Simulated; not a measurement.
Mn3N2: response to strain

The reference is Mn3N2 (space group P-3m1, No. 164; a = 2.835 Å, c = 6.332 Å; ferrimagnetic), a hypothetical polymorph: the known Mn3N2 is tetragonal (I4/mmm). Axes: x lies along a and z along c of the hexagonal cell.

Strains are applied to the cell and any free atomic positions relax; under biaxial strain the out-of-plane vector relaxes too; under stress the whole cell relaxes.

Calculations: PBEsol, no spin-orbit coupling.

Notes on the quantities. energy relative to the base: free energy F.

| change | energy relative to the base | volume per atom |
|---|---|---|
| base | 0 meV/atom | 8.81 Å³ |
| biaxial strain +0.99 %, plane normal [001], relaxed out of plane | – | … |
| tensor shear ε_yz = −1.44 % | +2.2 meV/atom | 8.81 Å³ |
| uniaxial stress, 1 GPa tension along z | +0.1 meV/atom | 8.83 Å³ |
| uniaxial stress, 1 GPa tension along x | +0.1 meV/atom | 8.83 Å³ |

Question: Some entries are withheld; estimate them.

Answer: 
- biaxial strain +0.99 %, plane normal [001], relaxed out of plane, volume per atom: 8.89 Å³

The magnetic state is the one reached from the starting moments; the real material's order can differ, and small cells can't hold many antiferromagnetic ones. Without a gap, meshes like the base's 19×19×8 leave anisotropic stresses uncertain by several tenths of a GPa, and small strain energies with them. Beyond what the load breaks, stability against distortions was not tested. Seeded moments were not kept for the base. The base started in C2/m and relaxed to P-3m1 at this level.
